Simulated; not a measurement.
The starting structures come from a database of crystals and need not be the phases stable at ambient conditions.

Inside the gap of an insulator the Bloch states are evanescent, with a wavenumber k + iκ along the transport direction.

Here is the system:

```
K3GeH2NO3
1.0
    6.46850     0.00000     0.00000
   -0.19006     6.77464     0.00000
    1.44508     0.84045     7.10260
K Ge H N O
6 2 4 2 6
Direct
  0.23840   0.90860   0.02890
  0.76160   0.09140   0.97110
  0.34590   0.80080   0.48270
  0.65410   0.19920   0.51730
  0.28320   0.47680   0.87000
  0.71680   0.52320   0.13000
  0.21420   0.29770   0.30320
  0.78580   0.70230   0.69680
  0.11420   0.10950   0.62500
  0.88580   0.89050   0.37500
  0.03210   0.33550   0.63070
  0.96790   0.66450   0.36930
  0.15970   0.25680   0.57700
  0.84030   0.74320   0.42300
  0.43360   0.14980   0.23730
  0.56640   0.85020   0.76270
  0.00410   0.78040   0.79230
  0.99590   0.21960   0.20770
  0.27740   0.55470   0.23890
  0.72260   0.44530   0.76110
```

Space group of this cell: P-1. The cell is taken as given; by r2SCAN its mean pressure is -2.8 GPa.

Transport runs along the normal of the first two printed cell vectors.

The gap is the functional's own. No spin-orbit coupling. Mid-gap values are interpolated on the energy grid.

Q: Compute, with r2SCAN run with an electronic-structure code, the band gap and the smallest decay constant κ at mid-gap.

A: Gap 3.70 eV on a 6×6×4 mesh; κ = 0.359 1/Å, at the zone centre.
